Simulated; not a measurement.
```xyz
24
Lattice="4.4476 0.0000 0.0000 0.0000 4.4476 0.0000 0.0000 0.0000 36.6730" Properties=species:S:1:pos:R:3 pbc="T T T"
Al     0.0000     0.0000    -0.1202
Sb     2.2238     0.0000     1.4116
Al     2.2238     2.2238     2.9476
Sb     0.0000     2.2238     4.4885
Al     0.0000     0.0000     6.0288
Sb     2.2238     0.0000     7.5681
Al     2.2238     2.2238     9.1087
Sb     0.0000     2.2238    10.6473
Al     0.0000     0.0000    12.1882
Sb     2.2238     0.0000    13.7270
Al     2.2238     2.2238    15.2715
Sb     0.0000     2.2238    16.7897
In     0.0000     0.0000    18.5449
As     2.2238     0.0000    20.0639
In     2.2238     2.2238    21.5864
As     0.0000     2.2238    23.1026
In     0.0000     0.0000    24.6220
As     2.2238     0.0000    26.1400
In     2.2238     2.2238    27.6582
As     0.0000     2.2238    29.1767
In     0.0000     0.0000    30.6941
As     2.2238     0.0000    32.2126
In     2.2238     2.2238    33.7285
As     0.0000     2.2238    35.2680
```

Method: PBE (plane waves to 420 eV, PAW). Scalar-relativistic, without spin–orbit coupling; with elements this heavy it can move edges by tenths of an eV. Its k-point mesh 7×7×1, Fermi–Dirac width 0.01 eV.

This cell holds two materials in layers. Name them, and give its gap.

A (001) superlattice of 6 double layers of AlSb and 6 of InAs (both in the zinc blende type), in-plane lattice that of AlSb strained by +1 %; the cell holds Al6Sb6In6As6; its two interfaces are unlike, and offsets are their mean.
```
Quantity                                                                                 Value
-----------------------------------------------------------------------  ---------------------
strain of bulk AlSb held on this lattice, in plane and along the normal  +1.04 %, then -1.02 %
strain of bulk InAs held on this lattice, in plane and along the normal  +1.66 %, then -1.86 %
PBE gap of the superlattice over the mesh and listed points off it                     0.10 eV
```
